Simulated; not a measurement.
For CsCl-type AlPd (cell taken from a computed entry), PBE-D3(BJ) (PAW) gives:

- equilibrium lattice constant a = 3.037 Å
- cohesive energy = 4.96 eV/atom

### Question
What does r²SCAN (plane waves, PAW) give for the same quantities?

### Answer

- lattice constant a: 3.052 Å (goes up by 0.5 %)
- cohesive energy: 4.73 eV/atom (falls by 0.23 eV/atom)

Changes are worked out from the printed values.

Unless a cell is named, each level is at its own relaxed cell (PBE-D3(BJ) 14.01, r²SCAN 14.21 Å³/atom).

The crystal itself was run without spin with PBE-D3(BJ), r²SCAN; a magnetic state was not tried in these runs.

Caveats: the relaxation could not lower the start's symmetry, so the cell can be a saddle point above a distorted one (PBE-D3(BJ), r²SCAN). The program's density-functional and Hartree–Fock values are scalar-relativistic unless marked +SOC, with PAW data made under PBE.
